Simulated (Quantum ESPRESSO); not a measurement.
**How a calculation on SrLaMg6 (P1, 8 atoms in the cell) responds to its settings**

```
CELL_PARAMETERS angstrom
      5.45315     0.00000     0.00000
      0.00000     3.59261     5.82834
      0.00000    -3.59261     5.82834
ATOMIC_POSITIONS crystal
  Sr 0.50296 0.65165 0.64764
  La 0.00229 0.84980 0.86227
  Mg 0.99596 0.83711 0.32821
  Mg 0.00915 0.32412 0.84594
  Mg 0.98861 0.35331 0.33739
  Mg 0.49734 0.67024 0.16245
  Mg 0.50907 0.15970 0.66172
  Mg 0.49462 0.15406 0.15437
```

Base run A: PBEsol, GBRV 1.5 ultrasoft (PBESOL) pseudopotentials in Quantum ESPRESSO, self-consistent single point.

Its settings: ecutwfc = 40 Ry; ecutrho = 200 Ry; occupations = smearing; smearing = gauss; degauss = 0.0036749 Ry; potentials = {Sr: sr_pbesol_v1.uspp.F.UPF, La: la_pbesol_v1.uspp.F.UPF, Mg: mg_pbesol_v1.4.uspp.F.UPF}; K_POINTS = automatic 4 3 3 0 0 0; conv_thr = 1e-09 Ry; mixing_beta = 0.4.

The starting cell comes from a database of computed structures (which also holds hypothetical and non-ambient phases and stackings), without a prior relaxation at this level. Its atoms were displaced at random from the sites of space group no. 38.

ΔF is the free energy per atom less that of run A. All runs share one coarse k-mesh, whose convergence was not tested. The shift of run J mostly reflects that mesh: on a dense one, tetrahedra and narrow Gaussian smearing give nearly the same energy.

Runs:
- B: degauss: 0.0036749 Ry → 0.0073499 Ry
- C: degauss: 0.0036749 Ry → 0.0147 Ry
- D: smearing: gauss → fd
- E: smearing: gauss → fd; degauss: 0.0036749 Ry → 0.0147 Ry
- F: smearing: gauss → mp; degauss: 0.0036749 Ry → 0.0147 Ry
- G: smearing: gauss → mp; degauss: 0.0036749 Ry → 0.02205 Ry
- H: smearing: gauss → cold; degauss: 0.0036749 Ry → 0.0147 Ry
- I: smearing: gauss → cold; degauss: 0.0036749 Ry → 0.02205 Ry
- J: occupations: smearing → tetrahedra_opt; smearing: gauss → default; degauss: 0.0036749 Ry → default

```csv
run,ΔF (meV/atom),pressure (GPa),largest force (eV/Å)
A,0.00,-0.88,0.375
B,-1.37,-0.85,0.374
C,-6.9,-0.80,0.388
D,-2.6,-0.84,0.376
E,-47.5,-0.58,0.436
F,0.58,-0.85,0.377
G,0.71,-0.84,0.381
H,-0.80,-0.86,0.375
I,-1.19,-0.83,0.395
J,6.0,-0.82,0.376
```

Run C against A: The free energy falls by 6.9 meV/atom, the pressure moves little (-0.88 to -0.80 GPa) and the largest force goes from 0.375 to 0.388 eV/Å.

Run F against A: The free energy is nearly the same (within 1 meV/atom), the pressure moves little (-0.88 to -0.85 GPa) and the largest force moves little (0.375 to 0.377 eV/Å).
